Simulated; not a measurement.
Take SiO2 (space group P4_2/nmc, No. 137) as the base.

```xyz
6
Lattice="2.8211 0.0000 0.0000 0.0000 2.8211 0.0000 0.0000 0.0000 8.6033" Properties=species:S:1:pos:R:3 pbc="T T T"
Si     0.0000     0.0000     0.0000
Si     1.4105     1.4105     4.3016
O      0.0000     1.4105     0.8539
O      0.0000     1.4105     5.1555
O      1.4105     0.0000     3.4478
O      1.4105     0.0000     7.7494
```

Method: Kohn–Sham DFT with the PBEsol functional, run with PAW and 420 eV plane waves, no spin-orbit coupling.

For the base:

Electron mass: 0.41, 0.41, 0.68 mₑ
Band gap: 5.03 eV

One thing is altered: the cell is scaled by 1.0303 in all directions; the atoms relax in the strained cell.

Task: Predict the new electron mass.

Result: The electron mass (principal values) becomes 0.41, 0.41, 0.71 mₑ (base: 0.41, 0.41, 0.68 mₑ).

Task: Predict the new band gap.

Result: The band gap decreases by 0.56 eV, from 5.03 eV to 4.47 eV.

Task: What happens to the largest internal atomic displacement?

Result: The largest internal atomic displacement is 0.070 Å.

Effective masses come from finite differences of ±0.01 Å⁻¹. One number stands for values within 4 % of each other. Relaxations can't break the symmetry they start with, and stability was not tested. SiO2 in this structure type is a model phase that may not exist.
